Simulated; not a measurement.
A geometry from early in the relaxation of the (10-1) surface of monoclinic ZrO2 in its 1x1 cell (cut with top plane O, bottom plane O), outermost plane spacing 0.60 Å in the ideal cut.

Host crystal: monoclinic ZrO2, with a band gap (PBE, scalar-relativistic without spin-orbit coupling).

```xyz
36
Lattice="5.2418 0.0000 0.0000 0.0000 6.8179 0.0000 0.0000 0.0000 28.0000" Properties=species:S:1:pos:R:3 pbc="T T T"
O      3.5316     5.3611     8.0880
Zr     2.8504     3.3936     8.6899
O      3.8959     1.3840     8.8564
O      1.3458     1.8780     9.0540
Zr     2.3914     6.6864     9.2204
O      1.7102     4.7189     9.8223
O      4.3311     3.5832    10.1060
Zr     5.0123     1.6157    10.7079
O      3.9667     6.4240    10.8743
O      1.2750     0.1001    11.0719
Zr     0.2295     4.9085    11.2384
O      0.9107     2.9410    11.8402
O      3.5316     1.8053    12.1239
Zr     2.8504     6.6557    12.7258
O      3.8959     4.6461    12.8923
O      1.3458     5.1401    13.0898
Zr     2.3914     3.1305    13.2563
O      1.7102     1.1631    13.8582
O      4.3311     0.0273    14.1418
Zr     5.0123     4.8778    14.7437
O      3.9667     2.8682    14.9102
O      1.2750     3.3622    15.1077
Zr     0.2295     1.3526    15.2742
O      0.9107     6.2031    15.8761
O      3.5316     5.0673    16.1597
Zr     2.8504     3.0999    16.7616
O      3.8959     1.0903    16.9281
O      1.3458     1.5843    17.1257
Zr     2.3914     6.3926    17.2921
O      1.7102     4.4252    17.8940
O      4.3311     3.2894    18.1777
Zr     5.0123     1.3220    18.7796
O      3.9667     6.1303    18.9460
O      1.2750     6.6243    19.1436
Zr     0.2295     4.6147    19.3101
O      0.9107     2.6473    19.9120
```

Set-up: 36 atoms, O24Zr12, 11.8 Å thick at the start; mesh 5x4x1; 0.025 eV smearing; dipole correction on; one frame; start symmetry kept, larger cells not searched; no spin, no spin-orbit, no U.

### Question
Which of the free atoms feel forces over three tenths of the largest in PBE, and what are they?

### Answer


```tsv
atom	Fx (eV/Å)	Fy	Fz
Zr5	2.68	1.19	0.21
Zr32	2.68	-1.19	-0.21
Zr2	1.34	-0.03	2.34
Zr35	1.34	0.03	-2.34
O1	-2.00	-0.93	-0.09
O36	-2.00	0.93	0.09
Zr8	0.04	0.02	-1.71
Zr29	0.04	-0.02	1.71
O3	-1.07	0.25	0.36
O34	-1.07	-0.25	-0.36
O4	0.76	-0.20	-0.34
O33	0.76	0.20	0.34
```
